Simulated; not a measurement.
## B under a change: isotropic strain −2.16 %

Start from B in a hypothetical dense structure (space group Cmce, No. 64; a = 2.925 Å, b = 5.306 Å, c = 3.249 Å), not one of boron's ambient-pressure forms, which are built of B₁₂ icosahedra.

Modification: every lattice vector is shortened by 2.16 %; the atoms relax in the strained cell.

Computed with PBEsol/PAW, spin-orbit coupling left out. Γ-centred 13×13×10 mesh, Fermi–Dirac width 0.05 eV.

| quantity | base | changed | shift |
|---|---|---|---|
| volume per atom | 6.30 Å³ | 5.90 Å³ | -0.40 Å³ |
| space group | Cmce (No. 64) | Cmce (No. 64) | – |
| shortest interatomic distance | 1.758 Å | 1.723 Å | -0.035 Å |
| energy relative to the base (free energy F) | 0 meV/atom | +24 meV/atom | +24 meV/atom |
| pressure | 0.0 GPa | 19.8 GPa | +19.8 GPa |
| band gap | zero | zero | – |
| largest internal atomic displacement | – | 0.003 Å | – |

Final structure:

```xyz
4
Lattice="1.4311 -2.5959 0.0000 1.4311 2.5959 0.0000 0.0000 0.0000 3.1788" Properties=species:S:1:pos:R:3 pbc="T T T"
B      1.4311     0.8131     1.8735
B      1.4311    -0.8131     1.3053
B      1.4311    -1.7828     2.8947
B      1.4311     1.7828     0.2841
```

Each relaxation kept the symmetry of its starting cell; stability was not tested.
